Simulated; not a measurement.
## One structure in several materials: (110) film, 6 layers, bare, biaxial strain +3.0 %

Calculation: PBE (plane waves to 420 eV, PAW).

Model cells with vacuum, each cut from its own PBE crystal and relaxed in the symmetry of the start; in-plane lattice held, smallest surface cell. Spin was allowed only where a name says so.

Scalar-relativistic, no spin-orbit coupling.

```tsv
material	gap (eV)
AlP (zinc blende)	1.36
AlSb (zinc blende)	___
ZnTe (zinc blende)	___
AlAs (zinc blende)	1.24
```

Q: Fill in the missing entries.

A: 
- AlSb (zinc blende), gap (eV): 0.98
- ZnTe (zinc blende), gap (eV): 1.43
